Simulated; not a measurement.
Starting structure for a constructed model of the (0001) surface of hcp Re, a pseudomorphic layer of Cu in the host's stacking (bottom of the slab: a bare face, its two planes held).

```
CELL_PARAMETERS angstrom
      2.77572     0.00000     0.00000
     -1.38786     2.40385     0.00000
      0.00000     0.00000    30.00000
ATOMIC_POSITIONS crystal
  Re 0.66667 0.33333 0.27201
  Re 0.33333 0.66667 0.34670
  Re 0.66667 0.33333 0.42138
  Re 0.33333 0.66667 0.49606
  Re 0.66667 0.33333 0.57075
  Re 0.33333 0.66667 0.64543
  Cu 0.66667 0.33333 0.72799
```

Calculation: PBE (plane waves to 420 eV, PAW).

Slab: 7 atoms, 13.7 Å thick at the start; k 15x15x1, smearing 0.1 eV, dipole-corrected; 2 atoms held, the rest relaxed; held to the start's symmetry, so lower structures may exist; no spin, no spin-orbit, no U. Held atoms (counted from 1): 1, 2.

**Question.** Which atoms move most when this structure relaxes, how far, and what energy is gained?

**Answer.** the energy falls by 0.28 eV. It is one candidate, not shown to be the stable structure of the face. Moves over a fifth of the largest (Å, atoms counted from 1):

```csv
atom,Δx,Δy,Δz
Cu7,0.00,0.00,-0.39
```

Path of the relaxation:

```csv
step,E − E_final (eV),largest force component (eV/Å)
1,0.276,1.135
2,0.043,0.499
3,0.003,0.215
4,0.000,0.025
5,0.000,0.002
```
